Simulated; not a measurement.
Given:

```
ZnTe
1.0
    0.00000     3.10226     3.10226
    3.10226     0.00000     3.10226
    3.10226     3.10226     0.00000
Zn Te
1 1
Direct
  0.50000   0.50000   0.50000
  0.25000   0.25000   0.25000
```

Computed with r2SCAN with spin-orbit coupling, rigid bands (plane waves, PAW). Condition of this run: hydrostatic pressure -2 GPa (the target of the relaxation). Cell: cell and atoms relaxed with r2SCAN, then loaded as said.

Question: What conductivity effective mass do dilute electrons have at 300 K?

Answer: 0.108 mₑ.

Question: What conductivity effective mass do dilute holes have at 300 K?

Answer: 0.51 mₑ.

Question: And the band gap?

Answer: 1.30 eV at this level; semilocal functionals usually fall short of the measured gap.

Rigid bands, one relaxation time for all states, no polarons.
